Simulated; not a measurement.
# Ba: response to strain

The parent structure is Ba in the bcc (W type) structure (space group Im-3m, No. 229; a = 5.024 Å; relaxed with 0.1 eV smearing). Axes: x, y, z lie along the cube axes.

Strains are applied to the cell and any free atomic positions relax.

Level of theory: PBE, no spin-orbit coupling.

Notes on the quantities. energy relative to the base: free energy F.

```
change                          energy relative to the base  pressure  shortest interatomic distance
------------------------------  ---------------------------  --------  -----------------------------
base                                             0 meV/atom   0.0 GPa                        4.351 Å
isotropic strain −5.22 %                                [?]       [?]                        4.124 Å
isotropic strain +0.99 %                      +1.5 meV/atom  -0.2 GPa                        4.394 Å
uniaxial strain ε_yy = −1.96 %                +0.9 meV/atom   0.2 GPa                        4.323 Å
tensor shear ε_xy = −0.71 %                   +0.4 meV/atom   0.0 GPa                        4.330 Å
tensor shear ε_xy = +0.97 %                   +0.8 meV/atom   0.0 GPa                        4.323 Å
```

Task: Some entries are withheld; estimate them.

Result: 
- isotropic strain −5.22 %, energy relative to the base: +46 meV/atom
- isotropic strain −5.22 %, pressure: 1.7 GPa

Whether these cells are dynamically stable was not tested. The base started in Cmcm and relaxed to Im-3m at this level.
